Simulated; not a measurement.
Functionals compared on the (101) surface of rutile IrO2 in its 1x1 cell (cut with top plane 2 Ir, bottom plane 2 Ir), outermost plane spacing 0.80 Å in the ideal cut (one of several cuts of this face), with 2 Ir a cell over the bulk's ratio, in the program (plane waves, PAW). The structure was relaxed with PBE, in which O atoms moved out past the Ir of the cut's outermost plane, so the work functions aren't those of a bare Ir plane; the other rows are single points on it. Cutoff 420 eV (500 eV for r2SCAN).

Model: 26-atom slab, Ir10O16, 10.4 Å thick at the start (thin: gaps and levels are the slab's own), 8x7x1 mesh, Fermi-Dirac 0.1 eV, dipole correction, all atoms relaxed; start symmetry kept, larger cells not searched; no spin, no spin-orbit, no U. These notes are the PBE run's.

| functional | work function of the top face (eV) | rough cost of the single point |
|---|---|---|
| PBE | 5.57 | – |
| LDA | ? | about 4 core-minutes (a rough figure) |
| PBEsol | 5.63 | about 3 core-minutes (a rough figure) |
| RPBE | 5.43 | around 4 core-minutes (rough) |
| r2SCAN | 5.79 | about 12 core-minutes (a rough figure) |

**Question.** Some entries are withheld; supply them.

**Answer.** 
- LDA, work function of the top face (eV): 5.94

The program is a first-principles code.
